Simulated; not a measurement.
# NiAs-type CoSb, enthalpy of formation

Reference value: -0.217 ± 0.04 eV/atom (measured, 298 K, copied from a table, unchecked, no zero-point or thermal correction; as tabulated in Wang et al. (2021), doi:10.1038/s41598-021-94550-5).

| level (code) | value (eV/atom) |
|---|---|
| LDA | -0.247 |
| PBE | -0.136 |
| PBEsol | -0.206 |
| rVV10 | (withheld) |
| r²SCAN+rVV10 | (withheld) |
| LC-ωPBE | -0.187 |
| r²SCAN0 | 0.284 |

**Question.** What belongs in the gaps?

**Answer.** 
- rVV10, value (eV/atom): -0.064
- r²SCAN+rVV10, value (eV/atom): -0.057

Differences against the reference: LDA -0.030 eV/atom, PBE +0.081 eV/atom, PBEsol +0.011 eV/atom, rVV10 +0.153 eV/atom, r²SCAN+rVV10 +0.160 eV/atom, LC-ωPBE +0.030 eV/atom, r²SCAN0 +0.501 eV/atom.

Once the reference is moved by up to 0.100 eV/atom (a margin picked here for doubts on the reference and the settings, and for temperature and zero-point motion) and values within 0.010 eV/atom count as equal, the nearest can be PBEsol (+0.011 eV/atom), LDA (-0.030 eV/atom), LC-ωPBE (+0.030 eV/atom) or PBE (+0.081 eV/atom). Farthest off among them: r²SCAN0 (+0.501 eV/atom). Within the reference's own bar: LDA, PBEsol, LC-ωPBE.

The measured value isn't corrected to a static lattice, so vibrations enter the comparison.  Density-functional levels without +SOC have no spin–orbit coupling, which shifts binding energies of heavy elements. PBE, rVV10: antimony, which serves as reference, has a cell well above its measured volume, more so under rVV10. CoSb was run without spin polarisation at every level, so a magnetic state can have been missed, and r²SCAN0's large positive value may come partly from that. Each level is taken at its own relaxed cell. Cutoffs and k meshes differ between the levels. The program's density-functional and Hartree–Fock values are scalar-relativistic unless marked +SOC, with PAW data made under PBE.

Differences are worked out from the printed values.
